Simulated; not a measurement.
Start of a relaxation of AlN-ML on MoS2 (MoS2 trigonal-prismatic (1H); facing Al atop S, held by symmetry; AlN-ML a predicted or substrate-bound sheet, here free; layers strained to one cell):

```yaml
crystal:
  lattice:
    - [3.15398, 0.00000, 0.00000]
    - [-1.57699, 2.73143, 0.00000]
    - [0.00000, 0.00000, 24.47000]
  atoms:
    - { symbol: S, position: [0.66667, 0.33333, 0.36780] }
    - { symbol: Mo, position: [0.33333, 0.66667, 0.43155] }
    - { symbol: S, position: [0.66667, 0.33333, 0.49530] }
    - { symbol: Al, position: [0.66667, 0.33333, 0.63220] }
    - { symbol: N, position: [0.33333, 0.66667, 0.63220] }
```

Calculation: PBE+D3(BJ) (plane waves to 420 eV, PAW). No spin–orbit coupling; the runs are not spin-polarised. Its k-point mesh 12×12×1, Fermi–Dirac width 0.01 eV. A dipole correction is on.

Held fixed: the whole cell; free forces relaxed under 0.012 eV/Å.

Problem. What does it relax into, and how much energy is released?

Solution. The energy falls by 0.072 eV, and the end has space group P3m1, which the start had and the run cannot lower; the largest move of an atom within the cell is 0.343 Å (Al4).

```yaml
crystal:
  lattice:
    - [3.15398, 0.00000, 0.00000]
    - [-1.57699, 2.73143, 0.00000]
    - [0.00000, 0.00000, 24.47000]
  atoms:
    - { symbol: S, position: [0.66667, 0.33333, 0.37609] }
    - { symbol: Mo, position: [0.33333, 0.66667, 0.44009] }
    - { symbol: S, position: [0.66667, 0.33333, 0.50414] }
    - { symbol: Al, position: [0.66667, 0.33333, 0.61818] }
    - { symbol: N, position: [0.33333, 0.66667, 0.62055] }
```
